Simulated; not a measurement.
# A computed series for AlN: response to strain

Base system: AlN in the zinc blende structure (space group F-43m, No. 216).

```
AlN
1.0
    0.00000     2.18887     2.18887
    2.18887     0.00000     2.18887
    2.18887     2.18887     0.00000
Al N
1 1
Direct
  0.00000   0.00000   0.00000
  0.25000   0.25000   0.25000
```

Cartesian axes are those of the cell as printed.

Strains are applied to the cell and any free atomic positions relax; under biaxial strain the out-of-plane vector relaxes too.

Method: DFT with PBEsol, PAW potentials and a 420 eV plane-wave cutoff, no spin-orbit coupling.

Candidates:
(a) biaxial strain −1.67 %, plane normal [111], relaxed out of plane
(b) biaxial strain −0.42 %, plane normal [111], relaxed out of plane
(c) biaxial strain +2.50 %, plane normal [111], relaxed out of plane

Notes on the quantities. in-plane stress: mean in-plane stress (compression positive).

Order them by in-plane stress, lowest first.

(c) biaxial strain +2.50 %, plane normal [111], relaxed out of plane (-11.1 GPa), (b) biaxial strain −0.42 %, plane normal [111], relaxed out of plane (+2.1 GPa), (a) biaxial strain −1.67 %, plane normal [111], relaxed out of plane (+8.7 GPa)

Stability against distortions was not tested. This is not the structure that AlN has at room temperature and ambient pressure.
